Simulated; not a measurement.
Consider a 20-atom cell of Li(Nb,Ta)O3 started in the LiNbO3 type structure, site fractions Nb 0.750, Ta 0.250, short-range order -0.33 in the first shell of the mixed sites (0 is random, a negative value favours unlike neighbours), space group P1 at the end. Its start:

```
CELL_PARAMETERS angstrom
      2.61170    -4.52376    -0.00011
      2.61173     1.50805     4.70134
     -5.22376    -3.01593     4.70145
ATOMIC_POSITIONS crystal
  Li 0.99943 0.43526 0.71921
  Li 0.50073 0.93793 0.21757
  Li 0.00135 0.43946 0.21788
  Li 0.49858 0.93828 0.72092
  Ta 0.00026 0.00610 0.00332
  Nb 0.49969 0.50126 0.50041
  Nb 0.00110 0.00135 0.50255
  Nb 0.49919 0.50514 0.00062
  O  0.69416 0.22636 0.58475
  O  0.19878 0.72997 0.08425
  O  0.17910 0.35239 0.46153
  O  0.68331 0.84854 0.96324
  O  0.12056 0.04867 0.76607
  O  0.62361 0.54509 0.26559
  O  0.80565 0.72634 0.58502
  O  0.29863 0.22926 0.08313
  O  0.32111 0.85243 0.46229
  O  0.81720 0.34551 0.96350
  O  0.88041 0.04495 0.26415
  O  0.37715 0.54892 0.76559
```

The mixing enthalpy is taken against the end members in the LiNbO3 type type (which need not be the stable form of LiNbO3 and LiTaO3), relaxed in the same cell and mesh.

Values marked by level come from PBE (plane waves to 420 eV, PAW); PBE with spin-orbit coupling (plane waves to 420 eV, PAW); HSE06 (plane waves to 420 eV, PAW). Geometries and values that name no level are of the first. Values not marked SOC have no spin–orbit coupling; the runs are not spin-polarised; PBE gaps are too small against experiment. Its k-point mesh 4×4×3, Fermi–Dirac width 0.01 eV. HSE06 ran on meshes of its own (3×3×2); its edges and gaps are taken over the mesh and over extra points off it, mostly where PBE has its edges.

```tsv
end member	weight	volume per atom (Å³)	PBE gap (eV)
LiNbO3	0.750	10.90	3.53
LiTaO3	0.250	10.83	3.80
```

Predict the alloy's volume, bond lengths, mixing enthalpy and gap.

The volume per atom is 10.88 Å³ and the Li–O bonds is 2.177 Å on average, from 2.071 to 2.296 (24). The Li–Nb distance between neighbouring cations (not a bond) comes out as 3.216 Å on average, from 3.038 to 3.428 (21) and the Nb–O bonds is 2.019 Å on average, from 1.880 to 2.161 (18). The Li–Ta distance, likewise between neighbouring cations, is 3.213 Å on average, from 3.047 to 3.416 (7) and the mixing enthalpy per site of the mixed sublattice is 5 meV. The departure of the mean lattice parameter from Vegard's line is under 0.15 %, inside the noise of the relaxations, the PBE gap over the mesh and listed points off it is 3.52 eV and the HSE06 gap (3×3×2 mesh) is 4.96 eV. The PBE+SOC gap over the mesh and listed points off it is 3.50 eV.
